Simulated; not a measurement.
The parent structure is a 16-atom supercell of Be in the hcp (Mg type) structure (space group P6_3/mmc, No. 194) at its relaxed geometry.

```
Be
1.0
    4.52945     0.00000    -3.56124
   -2.26472     3.92262     0.00000
    4.52945     0.00000     3.56124
Be
16
Cartesian
  4.52945   1.30754  -0.89031
  3.39708   3.26885  -0.89031
  6.79417   1.30754  -0.89031
  5.66181   3.26885  -0.89031
  4.52945   1.30754   2.67093
  3.39708   3.26885   2.67093
  2.26472   1.30754  -0.89031
  1.13236   3.26885  -0.89031
  1.13236   0.65377   0.89031
  0.00000   2.61508   0.89031
  3.39708   0.65377   0.89031
  2.26472   2.61508   0.89031
  5.66181   0.65377   0.89031
  4.52945   2.61508   0.89031
  3.39708   0.65377  -2.67093
  2.26472   2.61508  -2.67093
```

Method: PBE, no spin-orbit coupling.

One neutral defect a cell, atoms relaxed at fixed cell.

One change was made to it. Results:

```json
[
 {"quantity": "largest displacement of a host atom from its site in the perfect cell", "base": "–", "after": "0.04 Å"},
 {"quantity": "pressure", "base": "0.0 GPa", "after": "-1.6 GPa"}
]
```

Problem. What was done to the base?
A. Be interstitial (started 1.34 Å from the nearest host atom), symmetric start
B. Ca on a Be site
C. Be vacancy
D. Sr on a Be site

Solution. C, Be vacancy. For comparison, the largest displacement of a host atom from its site in the perfect cell in the other runs: Sr on a Be site gives 1.44 Å; Be interstitial (started 1.34 Å from the nearest host atom), symmetric start gives 0.96 Å; Ca on a Be site gives 0.61 Å.

The cell is small, so the values are those of an ordered compound at a high defect concentration; dilute-limit values will differ. Defects with a symmetric start kept the site's symmetry and may sit on a saddle; the others started slightly shaken.
